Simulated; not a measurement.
Unnamed-code run on KCl (P1, 2 atoms in the cell): self-consistent single point.

Method of the run: PBE (plane waves, PAW; the unnamed code).

The change in words: lattice scaled by 0.98. Reference geometry:
```xyz
2
Lattice="0.0000 3.1419 3.1419 3.1419 0.0000 3.1419 3.1419 3.1419 0.0000" Properties=species:S:1:pos:R:3 pbc="T T T"
K     -0.0020    -0.0037    -0.0041
Cl     3.1439     3.1456     3.1460
```

Reference input (self-consistent single point, DFT, PBE, plane waves, default PAW files): basis.ecutwfc = 30.9 Ry; kpoints.mp_grid.grid = 5 5 5; hamiltonian.xc = pbe; hamiltonian.pseudopotentials = {kind: paw} (the program's default PAW files); scf.occupations.method = fixed. This run's input differs from it in these lines:

```diff
@@ -3,5 +3,5 @@
   lattice:
-    - [0.000000, 3.141870, 3.141870]
-    - [3.141870, 0.000000, 3.141870]
-    - [3.141870, 3.141870, 0.000000]
+    - [0.000000, 3.079033, 3.079033]
+    - [3.079033, 0.000000, 3.079033]
+    - [3.079033, 3.079033, 0.000000]
   atoms:
```

The program printed (abridged):

```
SCF iter   1: F=—  HF=-2621.184439 eV  |F-HF|=—  |Δ(HF+E_count)|=         —  Δρ=2.13e-4  dr2=1.25e-5  ethr=1.77e-3  ⟨swp⟩=4.5  Hψ=4106  notcnv=0  defer=112
all-band conjugate gradients solve this SCF's bands
preconditioner: auto → none
SCF iter   2: F=—  HF=-2621.184248 eV  |F-HF|=—  |Δ(HF+E_count)|=   1.91e-4  Δρ=2.30e-4  dr2=4.76e-5  ethr=7.81e-8  ⟨swp⟩=3.5  Hψ=2315  notcnv=0  defer=124
SCF iter   3: F=—  HF=-2621.184234 eV  |F-HF|=—  |Δ(HF+E_count)|=   1.41e-5  Δρ=7.91e-5  dr2=4.20e-6  ethr=7.81e-8  ⟨swp⟩=2.0  Hψ=1197  notcnv=0  defer=124
SCF iter   4: F=—  HF=-2621.184235 eV  |F-HF|=—  |Δ(HF+E_count)|=   8.80e-7  Δρ=4.41e-5  dr2=1.41e-6  ethr=2.63e-8  ⟨swp⟩=2.0  Hψ=1197  notcnv=0  defer=126
SCF iter   5: F=—  HF=-2621.184234 eV  |F-HF|=—  |Δ(HF+E_count)|=   3.37e-7  Δρ=1.93e-5  dr2=2.68e-7  ethr=8.78e-9  ⟨swp⟩=2.0  Hψ=890  notcnv=0  defer=126
SCF iter   6: F=-2621.184234 eV  HF=-2621.184234 eV  |F-HF|=4.08e-8  |Δ(HF+E_count)|=   7.32e-8  Δρ=8.54e-6  dr2=5.06e-8  ethr=6.25e-10  ⟨swp⟩=7.1  Hψ=4795  notcnv=0
SCF 1 converged in 6 iterations: F = -2621.184234 eV  dr2 = 5.06e-8
Free energy (F): -2621.184234 eV
Internal energy: -2621.184234 eV  (E = F + TS)
E sigma→0 (E₀):  -2621.184234 eV
Fermi energy:    1.306826 eV
--- Forces (eV/Å), atoms counted from 1 ---
  atom   1  K      0.00704998     0.01295684     0.01432805
  atom   2  Cl    -0.00704768    -0.01295060    -0.01432715
--- Stress (GPa, compression-positive) ---
        2.250961      -0.000265      -0.000311
       -0.000265       2.252276      -0.000553
       -0.000311      -0.000553       2.252700
  P = ⅓ Tr σ = 2.2520 GPa (22.520 kbar)
  The stress holds the Pulay correction. Without it, at fixed plane waves, as pw.x and ABINIT print it: P = 2.2504 GPa
```

The run converged in 6 iterations. Against the reference run the free energy rises by 17.2 meV/atom, the pressure goes from 0.84 to 2.25 GPa, the largest force goes from 0.016 to 0.021 eV/Å and the gap on the mesh goes from 5.204 to 5.423 eV.

The starting cell comes from a database of computed structures (which also holds hypothetical and non-ambient phases and stackings), without a prior relaxation at this level. Its atoms were displaced at random from the sites of space group no. 225. For this run, on top of that: lattice scaled by 0.98. The unnamed code's pressure includes its estimate of the finite-basis (Pulay) stress.

Keys are those of the unnamed code.
